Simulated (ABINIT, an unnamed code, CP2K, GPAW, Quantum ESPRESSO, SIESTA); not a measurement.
**the (111) slab of WC (cut from a parent of space group no. 187; 8 atoms in the cell) computed with different codes at matched settings**

Self-consistent single point, at a second geometry (lattice scaled in the plane by 0.98). First geometry:

```
CELL_PARAMETERS angstrom
      4.06927     0.00000     0.00000
      0.93552     3.96028     0.00000
      0.00000     0.00000    14.54020
ATOMIC_POSITIONS crystal
  W  0.41605 0.41605 0.38848
  W  0.81170 0.81170 0.47770
  W  0.20734 0.20734 0.56691
  W  0.60298 0.60298 0.65613
  C  0.88490 0.55157 0.34387
  C  0.28054 0.94721 0.43309
  C  0.67618 0.34285 0.52230
  C  0.07182 0.73849 0.61152
```

Shared settings, as the unnamed code writes them: kpoints.mp_grid.grid = 5 5 1; scf.occupations.method = fermi_dirac; scf.occupations.width = 0.05 eV. Potentials and cutoffs stand in the table.

| code | model | ΔF from the first geometry (meV/atom) | largest force (eV/Å) | cutoff |
|---|---|---|---|---|
| ABINIT | PBE, PAW (JTH v2.0 PBE PAW) | -41.4 | 2.262 | 42 Ry |
| Quantum ESPRESSO | PBE, PseudoDojo standard norm-conserving (PBE) pseudopotentials | -43.4 | 2.279 | 85 Ry |
| GPAW | PBE, GPAW PAW datasets PBE (gpaw-data 1.0.1) | -43.8 | 2.299 | 900 eV |
| unnamed code | PBE, PAW files | -44.0 | 2.292 | default |
| CP2K | PBE, GPW, DZVP-MOLOPT-SR-GTH basis, GTH-PBE potentials (GTH_POTENTIALS) | -53.0 | 2.452 | grid 500 Ry |
| SIESTA | GGA PBE, numerical atomic orbitals DZP, PseudoDojo PBE standard norm-conserving potentials (rewritten from UPF to PSML) | -32.0 | 2.547 | grid 400 Ry |

Size of the force on each atom (eV/Å): Sizes of forces hide their directions.

| code | W1 | W2 | W3 | W4 | C5 | C6 | C7 | C8 |
|---|---|---|---|---|---|---|---|---|
| ABINIT | 2.262 | 1.004 | 0.886 | 2.253 | 1.814 | 1.018 | 1.141 | 0.774 |
| Quantum ESPRESSO | 2.261 | 1.012 | 0.871 | 2.279 | 1.842 | 1.046 | 1.133 | 0.769 |
| GPAW | 2.237 | 1.002 | 0.861 | 2.299 | 1.830 | 1.037 | 1.142 | 0.765 |
| unnamed code | 2.255 | 1.009 | 0.866 | 2.292 | 1.847 | 1.049 | 1.138 | 0.763 |
| CP2K | 2.268 | 1.010 | 0.802 | 2.452 | 2.006 | 1.152 | 1.098 | 0.697 |
| SIESTA | 2.547 | 0.980 | 1.109 | 1.936 | 1.744 | 0.909 | 1.216 | 0.947 |

On the unnamed code's run: spin-orbit coupling is off. Spin polarisation is off. The two faces of this cut differ, and no dipole correction was used.

The spread over the programs that give each value: ΔF from the first geometry within 21.0 meV/atom; largest force within 0.285 eV/Å.

CP2K and SIESTA use small atom-centred bases, whose incompleteness enters pressures, forces and empty levels differently from a plane-wave cutoff. In the force vectors, CP2K (by 0.185) and SIESTA (by 0.463) lie more than 0.08 eV/Å from the median of the plane-wave programs.

The starting cell comes from a database of computed structures (which also holds hypothetical and non-ambient phases and stackings), without a prior relaxation at this level. The slab is cut from that crystal, and its faces are unrelaxed. Its lattice was rescaled in the plane by a random factor within 2.5 % of one. For this run, on top of that: lattice scaled in the plane by 0.98.

Keys are those of the unnamed code.
